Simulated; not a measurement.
## GaN: response to strain

Consider GaN in the zinc blende structure (space group F-43m, No. 216; a = 4.549 Å). Axes: x, y, z lie along the cube axes.

Strains are applied to the cell and any free atomic positions relax.

Computed with PBE, no spin-orbit coupling.

Notes on the quantities. pressure: mean of the normal stresses, compression positive; energy relative to the base: free energy F.

```json
[
 {"variant": "base", "pressure": "0.00 GPa", "band gap": "1.54 eV", "volume per atom": "11.76 Å³", "energy relative to the base": "0 meV/atom"},
 {"variant": "uniaxial strain ε_zz = −3.00 %", "pressure": "5.54 GPa", "band gap": "1.64 eV", "volume per atom": "11.41 Å³", "energy relative to the base": "+8.5 meV/atom"},
 {"variant": "uniaxial strain ε_zz = −2.00 %", "pressure": "3.61 GPa", "band gap": "1.61 eV", "volume per atom": "11.53 Å³", "energy relative to the base": "+3.8 meV/atom"},
 {"variant": "uniaxial strain ε_zz = −1.50 %", "pressure": "?", "band gap": "?", "volume per atom": "11.59 Å³", "energy relative to the base": "?"},
 {"variant": "uniaxial strain ε_zz = −1.00 %", "pressure": "1.77 GPa", "band gap": "1.57 eV", "volume per atom": "11.65 Å³", "energy relative to the base": "+0.9 meV/atom"},
 {"variant": "uniaxial strain ε_zz = −0.50 %", "pressure": "0.87 GPa", "band gap": "1.56 eV", "volume per atom": "11.70 Å³", "energy relative to the base": "+0.2 meV/atom"},
 {"variant": "uniaxial strain ε_zz = +0.50 %", "pressure": "-0.85 GPa", "band gap": "1.50 eV", "volume per atom": "11.82 Å³", "energy relative to the base": "+0.2 meV/atom"},
 {"variant": "uniaxial strain ε_zz = +1.00 %", "pressure": "-1.68 GPa", "band gap": "1.46 eV", "volume per atom": "11.88 Å³", "energy relative to the base": "+0.9 meV/atom"},
 {"variant": "uniaxial strain ε_zz = +2.00 %", "pressure": "-3.28 GPa", "band gap": "1.38 eV", "volume per atom": "12.00 Å³", "energy relative to the base": "+3.7 meV/atom"},
 {"variant": "uniaxial strain ε_zz = +3.00 %", "pressure": "-4.80 GPa", "band gap": "1.30 eV", "volume per atom": "12.12 Å³", "energy relative to the base": "+8.2 meV/atom"}
]
```

Q: What belongs in the blanks?

A: 
- uniaxial strain ε_zz = −1.50 %, pressure: 2.68 GPa
- uniaxial strain ε_zz = −1.50 %, band gap: 1.59 eV
- uniaxial strain ε_zz = −1.50 %, energy relative to the base: +2.1 meV/atom

Whether these cells are dynamically stable was not tested. This is not the structure that GaN has at room temperature and ambient pressure.
